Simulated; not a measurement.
The reference is ZrSe₂ in the CdI2 type structure (space group P-3m1, No. 164; a = 3.735 Å, c = 6.032 Å; layered, stacked along the Cartesian z axis).

The values are results of PBE-D3(BJ) (PAW; 420 eV plane waves; no spin-orbit coupling), not measurements.

For the base:

```
Item                   Value
-------------------  -------
Indirect gap, Γ → L  0.02 eV
Smallest direct gap  0.95 eV
```

The change: every lattice vector is stretched by 1.00 %, atoms relaxed at fixed cell.

### Question
Estimate the effect on the valence-band top at Γ, indirect gap, largest internal atomic displacement and smallest direct gap.

### Answer
The valence-band top at Γ (three highest levels, from the VBM) is 0.00, -0.11, -0.11 eV; the indirect gap, still Γ → L, rises from 0.02 eV to 0.15 eV; the largest internal atomic displacement amounts to 0.030 Å; the smallest direct gap rises by 0.02 eV, from 0.95 eV to 0.97 eV.

The cells carry an imposed strain or load. Stability against distortions was not tested. The final runs are not spin-polarised. A zero or small gap of ZrSe2 can be the functional's error rather than a property of the material.
